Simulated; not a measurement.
HgS: biaxial strain +1.00 %, plane normal [001], relaxed out of plane

The parent structure is HgS in the zinc blende structure (space group F-43m, No. 216; a = 5.992 Å). Axes: x, y, z lie along the cube axes.

One thing is altered: biaxial strain +1.00 %, plane normal [001], relaxed out of plane (Cartesian); in-plane vectors clamped, the third vector and the atoms free.

Method: PBE/PAW, scalar-relativistic without spin-orbit coupling. Settings: 10×10×10 k-points, 0.05 eV Fermi–Dirac smearing.

| quantity | base | changed | shift |
|---|---|---|---|
| volume per atom | 26.89 Å³ | 27.02 Å³ | +0.135 Å³ |
| space group | F-43m (No. 216) | I-4m2 (No. 119) | – |
| energy relative to the base (free energy F) | 0 meV/atom | +0.7 meV/atom | +0.7 meV/atom |
| band gap | zero | zero | – |
| out-of-plane strain (rough) | – | -1.48 % | – |
| mean in-plane stress (compression positive) (rough) | – | -0.4 GPa | – |

Final structure (turned so that z lies along the plane normal):

```
HgS
1.0
    4.27905     0.00000     0.00000
    0.00000     4.27905     0.00000
    2.13953    -2.13953     2.95154
Hg S
1 1
Direct
  0.00000   0.00000   0.00000
  0.75000   0.75000   0.50000
```

Without a gap, meshes like the base's 10×10×10 leave anisotropic stresses uncertain by several tenths of a GPa, and small strain energies with them. With Hg present, leaving out spin-orbit coupling can change the band edges. No phonon test of stability was made. The final runs are not spin-polarised. Gaps under 0.05 eV, about the width of the smearing, are given as zero. The zero or small gap of HgS can change with the level of theory.
